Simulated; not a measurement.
Input and output of a self-consistent single point for AlN (P6_3/mmc, 4 atoms in the cell) (unnamed code).

Method: PBE0, default PAW files made with PBE (plane waves; the unnamed code).

```xyz
4
Lattice="3.3257 0.0000 0.0000 -1.6628 2.8801 0.0000 0.0000 0.0000 4.2047" Properties=species:S:1:pos:R:3 pbc="T T T"
Al     0.0000     1.9201     3.1535
Al     1.6629     0.9600     1.0512
N      0.0000     1.9201     1.0512
N      1.6629     0.9600     3.1535
```

Reference input (self-consistent single point, DFT, PBE0, plane waves, default PAW files made with PBE): basis.ecutwfc = 420 eV; kpoints.mp_grid.grid = 6 6 4; hamiltonian.xc = pbe0; hamiltonian.pseudopotentials = {kind: paw} (the program's default PAW files); scf.occupations.method = fixed. This run's input differs from it in these lines:

Unnamed-code input:
```diff
@@ -11,3 +11,3 @@
 basis:
-  ecutwfc: 420.0
+  ecutwfc: 380.0
 kpoints:
```

Output (repeated stretches shortened):

```
   [... inner SCF lines left out ...]
SCF 1 stopped early in 2 iterations: F = -1848.008069 eV  dr2 = 3.13e-4
Functional: x = 0.75 pbe(κ = 0.804, μ = 0.2195149727645171) + 0.25 exact, c = pbe(β = 0.06672455060314922)
Exchange kernel: α = 0.2500, full range, Wigner–Seitz truncation, v(0) = 11108.2483 eV·Å³, q-mesh 6×6×4, nearest image of the exchange supercell L = 16.82 Å, …
SCF 2 stopped early in 7 iterations: F = -1849.383359 eV  dr2 = 7.90e-7
hybrid outer 1: dexx = +7.944e-3 eV, tail = 9.47e-6 eV
Exchange kernel: α = 0.2500, full range, Wigner–Seitz truncation, v(0) = 11108.2483 eV·Å³, q-mesh 6×6×4, nearest image of the exchange supercell L = 16.82 Å, …
SCF 3 converged in 3 iterations: F = -1849.383367 eV  dr2 = 3.74e-9
hybrid outer 2: dexx = +1.191e-7 eV, tail = 1.09e-8 eV, Δε = 1.76e-3 eV (about 7.18e-5 eV left of the loop's levels)
hybrid SCF converged: 2 outer / 10 inner (+2 warm-up), last move |dexx| = 1.19e-7 eV, tail = 1.09e-8 eV
Stability not checked (fock_operator)
Free energy (F): -1849.383368 eV
Frozen-core exchange: fock
Internal energy: -1849.383368 eV  (E = F + TS)
E sigma→0 (E₀):  -1849.383368 eV
Fermi energy:    7.655408 eV
--- Forces (eV/Å), atoms counted from 1 ---
  atom   1  Al     0.00000000    -0.00000000     0.00000000
   [... zero for the other atoms too ...]
--- Stress (GPa, compression-positive) ---
       -8.426581      -0.000000      -0.000000
        0.000000      -8.426581       0.000000
       -0.000000       0.000000      -7.802945
  P = ⅓ Tr σ = -8.2187 GPa (-82.187 kbar)
  The stress holds the Pulay correction. Without it, at fixed plane waves, as pw.x and ABINIT print it: P = -9.8962 GPa
```

The run converged, with 12 iterations in all over 3 SCF loops. Against the reference run the free energy rises by 8.6 meV/atom, the pressure moves little (-8.27 to -8.22 GPa) and the gap on the mesh stays at 5.139 eV.

The starting cell comes from a database of computed structures (which also holds hypothetical and non-ambient phases and stackings), without a prior relaxation at this level. Its lattice was rescaled by a random factor within 2.5 % of one. The unnamed code's pressure includes its estimate of the finite-basis (Pulay) stress. Without the estimate this run gives -9.90 GPa. The cutoff lies below the one recommended for these files.
